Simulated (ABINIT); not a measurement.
## Worked example: self-consistent single point of PNO (I2_12_12_1, 6 atoms in the cell) in ABINIT

Level of theory: LDA (PW92), norm-conserving pseudopotentials (PseudoDojo nc-sr-04 LDA standard) (plane waves; ABINIT).

The input file:

```
# PNO, PseudoDojo nc-sr-04 LDA standard
pp_dirpath "./"
pseudos "P.upf, N.upf, O.upf"
acell 3*1.0
rprim
        -4.2023446101    4.5137336809    6.6181704878
         4.2023446101   -4.5137336809    6.6181704878
         4.2023446101    4.5137336809   -6.6181704878
natom 6
ntypat 3
znucl 15 7 8
typat 1 1 2 2 3 3
xcart
         4.2023446101    2.2568668404    4.7760689142
         0.0000000000    2.2568668404    8.4602720613
         1.1938020568   -0.0000000000    9.9272557317
         3.0085425532    0.0000000000    3.3090852439
         2.1011723050    3.3661620298    6.6181704878
         2.1011723050    5.6613053319   -0.0000000000
ecut 84 Ry
ixc 7
occopt 1
nband 20
kptopt 1
ngkpt 5 5 5
nshiftk 1
shiftk 0 0 0
nstep 50
toldfe 1.0e-09
diemac 9
prtwf 0
prtden 0
enunit 1
```

The program printed (abridged):

```
 Symmetries : space group I2_1 2_1 2_1 (# 24); Bravais oI (body-center ortho.)

 -outvars: echo values of preprocessed input variables --------
            acell      1.0000000000E+00  1.0000000000E+00  1.0000000000E+00 Bohr
           diemac      9.00000000E+00
             ecut      4.20000000E+01 Hartree
           enunit           1
              ixc           7
         kptrlatt        5    0    0      0    5    0      0    0    5
          kptrlen      4.20234461E+01
            natom           6
            nband          20
            ngfft          54      54      54
             nkpt          27
            nstep          50
             nsym           4
           ntypat           3
            rprim     -4.2023446101E+00  4.5137336809E+00  6.6181704878E+00
                       4.2023446101E+00 -4.5137336809E+00  6.6181704878E+00
                       4.2023446101E+00  4.5137336809E+00 -6.6181704878E+00
          spgroup          24
           toldfe      1.00000000E-09 Hartree
            typat      1  1  2  2  3  3
             xred      6.1082999999E-01  8.6083000000E-01  7.4999999999E-01
                       8.8916999999E-01  6.3916999999E-01  2.4999999999E-01
                       7.4999999999E-01  8.9204000000E-01  1.4204000000E-01
                       2.4999999999E-01  6.0795999999E-01  3.5795999999E-01
                       8.7287999999E-01  7.5000000000E-01  6.2287999999E-01
                       6.2711999999E-01  2.5000000000E-01  8.7712000000E-01
            znucl       15.00000    7.00000    8.00000

== DATASET  1 ==================================================================

 Exchange-correlation functional for the present dataset will be:
  LDA: Perdew-Wang 92 LSD fit to Ceperley-Alder data - ixc=7
 Citation for XC functional:
  J.P.Perdew and Y.Wang, PRB 45, 13244 (1992)

 Real(R)+Recip(G) space primitive vectors, cartesian coordinates (Bohr,Bohr^-1):
 R(1)= -4.2023446  4.5137337  6.6181705  G(1)=  0.0000000  0.1107730  0.0755496
 R(2)=  4.2023446 -4.5137337  6.6181705  G(2)=  0.1189812  0.0000000  0.0755496
 R(3)=  4.2023446  4.5137337 -6.6181705  G(3)=  0.1189812  0.1107730  0.0000000
 Unit cell volume ucvol=  5.0214083E+02 bohr^3
 Angles (23,13,12)=  1.24638739E+02  1.20136929E+02  8.59591085E+01 degrees

 getcut: wavevector=  0.0000  0.0000  0.0000  ngfft=  54  54  54
         ecut(hartree)=     42.000   => boxcut(ratio)=   2.04663

12 -1012 2 -1 1298                            pspcod,pspxc,lmax,lloc,mmax
     nproj     2     2     2

12 -1012 1 -1 1058                            pspcod,pspxc,lmax,lloc,mmax
     nproj     2     2     0

12 -1012 2 -1 926                             pspcod,pspxc,lmax,lloc,mmax
     nproj     2     2     1

   1.19135968E+03                                ecore*ucvol(ha*bohr**3)

_setup2: Arith. and geom. avg. npw (full set) are    6526.504    6526.496

--- !BeginCycle
solver: {iscf: 7, nstep: 50, nline: 4, wfoptalg: 0, }
tolerances: {toldfe: 1.00E-09, }
...

     iter   Etot(hartree)      deltaE(h)  residm     vres2
 ETOT  1  -67.330366013908    -6.733E+01 8.175E-02 1.701E+03
 ETOT  2  -67.416618442549    -8.625E-02 1.832E-02 1.520E+03
 ETOT  3  -67.767076239563    -3.505E-01 1.345E-02 8.489E+00
 ETOT  4  -67.768730738043    -1.654E-03 5.446E-03 7.807E-01
 ETOT  5  -67.768858659321    -1.279E-04 1.872E-03 2.853E-01
 ETOT  6  -67.768897800786    -3.914E-05 2.941E-03 1.915E-03
 ETOT  7  -67.768897945589    -1.448E-07 1.034E-03 2.685E-04
 ETOT  8  -67.768897960362    -1.477E-08 1.150E-03 1.594E-05
 ETOT  9  -67.768897961985    -1.623E-09 4.088E-04 1.993E-07
 ETOT 10  -67.768897962003    -1.823E-11 4.169E-04 7.135E-09
 ETOT 11  -67.768897962006    -2.217E-12 3.167E-04 9.612E-10

 At SCF step   11, etot is converged :
  for the second time, diff in etot=  2.217E-12 < toldfe=  1.000E-09

 Cartesian components of stress tensor (hartree/bohr^3)
  sigma(1 1)=  7.16189611E-05  sigma(3 2)=  0.00000000E+00
  sigma(2 2)=  2.55903657E-05  sigma(3 1)=  0.00000000E+00
  sigma(3 3)=  4.61272454E-05  sigma(2 1)=  0.00000000E+00

 ----iterations are completed or convergence reached----

 reduced coordinates (array xred) for    6 atoms
       0.610829999993      0.860829999998      0.749999999994
       0.889169999989      0.639169999994      0.249999999994
       0.749999999991      0.892039999998      0.142039999996
       0.249999999991      0.607959999995      0.357959999993
       0.872879999989      0.749999999996      0.622879999992
       0.627119999993      0.249999999996      0.877119999996
 cartesian forces (eV/Angstrom) at end:
    1      0.00000000000000    -0.00000000000000     0.13963542102481
    2      0.00000000000000    -0.00000000000000    -0.13963542102481
    3     -0.09775726647946     0.00000000000000     0.00000000000000
    4      0.09775726647946    -0.00000000000000     0.00000000000000
    5      0.00000000000000    -0.05192300452030     0.00000000000000
    6     -0.00000000000000     0.05192300452030     0.00000000000000
 frms,max,avg= 5.9395597E-02 1.3963542E-01   0.000E+00  0.000E+00  0.000E+00 e/A
 length scales=  1.000000000000  1.000000000000  1.000000000000 bohr
              =  0.529177208590  0.529177208590  0.529177208590 angstroms
 Fermi (or HOMO) energy (eV) =   2.15995   Average Vxc (eV)=  -9.93527
 Eigenvalues (   eV  ) for nkpt=  27  k points:
 kpt#   1, nband= 20, wtk=  0.00800, kpt=  0.0000  0.0000  0.0000 (reduced coord)
 -20.13820  -17.68659  -13.99693  -12.52697  -11.84275   -7.21421   -5.97767   -5.93432
  -2.89856   -2.23465   -1.09986   -0.97766    0.16625    0.31433    1.05705    1.78068
   7.31986    7.62469    9.18209   10.39993
 prteigrs : prtvol=0 or 1, do not print more k-points.

--- !EnergyTerms
comment             : Components of total free energy in Hartree
kinetic             :  4.31893041176072E+01
hartree             :  2.35088818605940E+01
xc                  : -1.88053772060452E+01
Ewald energy        : -4.15491114253526E+01
psp_core            :  2.37256086032587E+00
local_psp           : -7.02529761086089E+01
non_local_psp       : -6.23218006052603E+00
total_energy        : -6.77688979620056E+01
total_energy_eV     : -1.84408549621331E+03
band_energy         : -7.35018222593264E+00
...

-Cartesian components of stress tensor (GPa)         [Pressure= -1.4057E+00 GPa]
- sigma(1 1)=  2.10710223E+00  sigma(3 2)=  0.00000000E+00
- sigma(2 2)=  7.52894425E-01  sigma(3 1)=  0.00000000E+00
- sigma(3 3)=  1.35711019E+00  sigma(2 1)=  0.00000000E+00

 Calculation completed.
```

The run converged in 11 iterations.

The starting cell comes from a database of computed structures (which also holds hypothetical and non-ambient phases and stackings), without a prior relaxation at this level.

Cost on one core of a shared machine: roughly 4 min.
